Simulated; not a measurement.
**MgSe: energy against strain**

MgSe (rock salt, Fm-3m, 20.485 Å³/atom at rest) under an equal strain ε in the (001) plane with the normal axis free, as in a coherent film. r2SCAN in a plane-wave DFT program (PAW, default set), 500 eV, 10×10×10 Γ-centred mesh, Fermi-Dirac smearing 0.05 eV; ions are relaxed within the symmetry of each cell.

Here s stands for strain and y for E less E0.

| strain (%) | E less E0 (meV/atom) |
|---|---|
| -1.50 | 4.24 |
| -1.00 | 1.84 |
| -0.50 | 0.45 |
| 0.00 | 0.00 |
| 0.50 | 0.44 |
| 1.00 | 1.73 |
| 1.50 | 3.80 |
| 3.00 | ? |

**Question.** Fit y against s with a parabola, and predict the withheld value at s = 3.00.

**Answer.** Least squares gives y = -0.001 - 0.1107·s + 1.7871·s². Residuals (row less fit): 0.054, -0.057, -0.051, 0.001, 0.050, 0.055, -0.054; standard error 0.065 (degrees of freedom: 4). Twice the quadratic coefficient over the volume, 2 × 1.7871 meV × 10⁴ × 0.1602 / 20.485 Å³, is twice the biaxial elastic modulus of this plane = 280 ± 4 GPa. At the withheld row, y = -0.001 - 0.1107 × 3.0 + 1.7871 × 3.0² = 15.751 meV/atom. The calculation gives 14.28 meV/atom, 1.471 meV/atom below the prediction (10.3 % of the range of y in the table). The row lies outside the fitted rows, so this is an extrapolation. From the scatter of the fitted rows alone, a prediction at this place has a standard error of 0.250 meV/atom, so the miss is 5.9 times that.

One order more, fitted to all 13 runs of the series, follows each within 0.02, so the miss is the next term of a smooth law. Rows are the converged runs of the series near zero and its far end; series whose fitted rows scatter by over a few per cent of the range, as at a crossing or softening among them, aren't shown in this form. Most that stay on the fit to the last digits aren't either.
